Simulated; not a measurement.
```yaml
crystal:
  lattice:
    - [7.28555, 0.00000, 0.00000]
    - [0.00000, 6.90156, 0.00000]
    - [0.00000, 0.00000, 30.72832]
  atoms:
    - { symbol: In, position: [0.99042, 0.00074, 0.00378] }
    - { symbol: P, position: [0.00284, 0.37035, 0.00090] }
    - { symbol: In, position: [0.67625, 0.50074, 0.00378] }
    - { symbol: P, position: [0.66383, 0.87035, 0.00090] }
    - { symbol: In, position: [0.50129, 0.99318, 0.06953] }
    - { symbol: P, position: [0.49854, 0.36782, 0.06962] }
    - { symbol: In, position: [0.16538, 0.49318, 0.06953] }
    - { symbol: P, position: [0.16813, 0.86782, 0.06962] }
    - { symbol: In, position: [0.00033, 0.99334, 0.13809] }
    - { symbol: P, position: [0.99973, 0.36814, 0.13815] }
    - { symbol: In, position: [0.66634, 0.49334, 0.13809] }
    - { symbol: P, position: [0.66694, 0.86814, 0.13815] }
    - { symbol: In, position: [0.50044, 0.99333, 0.20656] }
    - { symbol: P, position: [0.49959, 0.36809, 0.20656] }
    - { symbol: In, position: [0.16623, 0.49333, 0.20656] }
    - { symbol: P, position: [0.16708, 0.86809, 0.20656] }
    - { symbol: In, position: [0.00033, 0.99334, 0.27502] }
    - { symbol: P, position: [0.99973, 0.36814, 0.27496] }
    - { symbol: In, position: [0.66634, 0.49334, 0.27502] }
    - { symbol: P, position: [0.66694, 0.86814, 0.27496] }
    - { symbol: In, position: [0.50129, 0.99318, 0.34358] }
    - { symbol: P, position: [0.49854, 0.36782, 0.34349] }
    - { symbol: In, position: [0.16538, 0.49318, 0.34358] }
    - { symbol: P, position: [0.16813, 0.86782, 0.34349] }
    - { symbol: In, position: [0.99042, 0.00074, 0.40933] }
    - { symbol: P, position: [0.00284, 0.37035, 0.41221] }
    - { symbol: In, position: [0.67625, 0.50074, 0.40933] }
    - { symbol: P, position: [0.66383, 0.87035, 0.41221] }
    - { symbol: Cd, position: [0.50624, 0.99395, 0.48041] }
    - { symbol: Se, position: [0.51376, 0.38359, 0.48351] }
    - { symbol: Cd, position: [0.16043, 0.49395, 0.48041] }
    - { symbol: Se, position: [0.15291, 0.88359, 0.48351] }
    - { symbol: Cd, position: [0.99102, 0.00497, 0.55755] }
    - { symbol: Se, position: [0.02107, 0.38777, 0.55765] }
    - { symbol: Cd, position: [0.67565, 0.50497, 0.55755] }
    - { symbol: Se, position: [0.64560, 0.88777, 0.55765] }
    - { symbol: Cd, position: [0.49235, 0.00439, 0.63223] }
    - { symbol: Se, position: [0.52011, 0.38756, 0.63194] }
    - { symbol: Cd, position: [0.17432, 0.50439, 0.63223] }
    - { symbol: Se, position: [0.14655, 0.88756, 0.63194] }
    - { symbol: Cd, position: [0.99289, 0.00376, 0.70656] }
    - { symbol: Se, position: [0.01976, 0.38719, 0.70656] }
    - { symbol: Cd, position: [0.67377, 0.50376, 0.70656] }
    - { symbol: Se, position: [0.64691, 0.88719, 0.70656] }
    - { symbol: Cd, position: [0.49235, 0.00439, 0.78088] }
    - { symbol: Se, position: [0.52011, 0.38756, 0.78117] }
    - { symbol: Cd, position: [0.17432, 0.50439, 0.78088] }
    - { symbol: Se, position: [0.14655, 0.88756, 0.78117] }
    - { symbol: Cd, position: [0.99102, 0.00497, 0.85557] }
    - { symbol: Se, position: [0.02107, 0.38777, 0.85546] }
    - { symbol: Cd, position: [0.67565, 0.50497, 0.85557] }
    - { symbol: Se, position: [0.64560, 0.88777, 0.85546] }
    - { symbol: Cd, position: [0.50624, 0.99395, 0.93270] }
    - { symbol: Se, position: [0.51376, 0.38359, 0.92960] }
    - { symbol: Cd, position: [0.16043, 0.49395, 0.93270] }
    - { symbol: Se, position: [0.15291, 0.88359, 0.92960] }
```

Methods: PBE (plane waves to 420 eV, PAW); HSE06 (plane waves to 420 eV, PAW). Geometries and values that name no level are of the first. No spin–orbit coupling; PBE gaps are too small against experiment. Its k-point mesh 4×4×1, Fermi–Dirac width 0.01 eV. HSE06 ran on meshes of its own (3×3×1); its edges and gaps are taken over the mesh and over extra points off it, mostly where PBE has its edges.

Q: This cell holds two materials in layers. Name them, and give its gap and the valence-band offset between them.

A: A (11-20) superlattice of 7 layers of InP and 7 of CdSe (both in the wurtzite type), in-plane lattice that of InP; the cell holds In14P14Cd14Se14 (InP held in this type, which need not be the stable form). Offsets are the edge of CdSe less that of InP.
```
Item                                                                                               Value
-----------------------------------------------------------------------  -------------------------------
strain of bulk CdSe held on this lattice, in plane and along the normal  -4.02 and -3.53 %, then +4.38 %
PBE gap of the superlattice over the mesh and listed points off it                               0.42 eV
HSE06 gap of the superlattice over the mesh and listed points off it                             1.20 eV
valence offset, CdSe less InP (PBE)                                                             -0.34 eV
```
